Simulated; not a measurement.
Functionals compared on OH on the 1x1 (0001) surface of hcp Ru, one in a 2x2 cell, started at the site 'hollow Ru-Ru-Ru', in the program (plane waves, PAW). The structure was relaxed with PBE; the other rows are single points on it, each with its references at the same level. Cutoff 420 eV (500 eV for r2SCAN).

Model: 18-atom slab, 6.3 Å thick at the start under the adsorbate (thin: gaps and levels are the slab's own), 6x6x1 mesh, Fermi-Dirac 0.1 eV, dipole correction, 8 atoms held, the rest relaxed; no symmetry held; no spin, no spin-orbit, no U, no dispersion correction. At the end it is bonded to 3 Ru. In PBE it is, or lies within 0.03 eV of, the lowest of the starts that converged. These notes are the PBE run's. Adsorption energies are against H2O(g) − ½ H2(g). A negative adsorption energy means that the adsorbate is more stable on the surface than in its reference.

| functional | adsorption energy (eV) | work function of the top face (eV) | change of the work function (eV) | rough cost of the single point |
|---|---|---|---|---|
| PBE | -0.11 | 3.34 | -1.66 | – |
| RPBE | 0.13 | 3.22 | -1.60 | very roughly 2.3 core-minutes |
| r2SCAN | -0.36 | 3.34 | -1.66 | around 5 core-minutes (rough) |

The program is a code for electronic structure.
